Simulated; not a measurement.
Substrate model: Si(111) 1x1 surface, 6 top atoms, 3 bilayers, bottom bilayer H-capped and fixed, every top atom capped by H; cell 11.5 x 6.6 Å; two neighbouring H replaced by OH; about 7 Å thick over the host's atoms, 18 atoms held. Method: PBE-D3(BJ) (plane waves to 420 eV, PAW). Sampling: 1x2x1 k points. The slab states were run without spin polarisation. Slab thickness, cell and mesh are as stated and are not converged limits. Barriers come from a climbing-image nudged elastic band between relaxed ends, or a saddle search from its top (force threshold 0.05 eV/Å), without zero-point or thermal terms. A partial Hessian shows a single imaginary mode at the top, within the atoms moved. The ends were relaxed from one prepared geometry each.

Consider this step: TMB exchanges a ligand with a surface O-H group and alkane forms. Bonds to break: O(46)-H(47), B(a0)-C(a1). Bonds to form or keep: O(46)-B(a0), H(47)-C(a1).

Relaxed start, atoms near the reaction:

```csv
atom,x (Å),y (Å),z (Å)
Si(1),1.973,3.356,9.490
Si(15),3.838,6.655,9.487
Si(16),5.704,3.361,9.513
Si(17),5.754,1.136,8.757
Si(18),3.840,4.469,8.647
H(29),3.830,6.609,10.989
Si(33),7.658,4.442,8.794
H(44),7.684,6.677,11.020
H(45),9.601,3.330,11.032
O(46),5.528,3.440,11.186
H(47),4.596,3.426,11.474
O(48),2.281,3.432,11.155
H(49),1.644,2.993,11.740
B(a0),6.425,3.281,13.482
C(a1),4.955,3.155,14.057
H(a2),4.426,2.245,13.739
H(a3),5.038,3.085,15.158
H(a4),4.318,4.031,13.863
C(a5),7.131,4.690,13.466
H(a6),7.561,4.867,14.469
H(a7),7.970,4.757,12.759
H(a8),6.445,5.527,13.278
C(a9),7.275,1.974,13.258
H(a10),7.694,1.665,14.233
H(a11),6.682,1.121,12.904
H(a12),8.133,2.111,12.585
```

Question: Is there a barrier, and what are it and the reaction energy?

Answer: Barrier 0.87 eV forward and 2.14 eV back, reaction energy -1.27 eV (the top comes from a saddle search started at the highest image of an unfinished band).

Question: How long are the bonds that change, at the top of the path?

Answer: 
| pair | start (Å) | top (Å) | end (Å) |
|---|---|---|---|
| O(46)-H(47) | 0.98 | 1.21 | 4.74 |
| O(46)-B(a0) | 2.47 | 1.65 | 1.37 |
| H(47)-C(a1) | 2.62 | 1.40 | 1.10 |
| B(a0)-C(a1) | 1.58 | 1.78 | 4.52 |

Here TMB is trimethylboron.
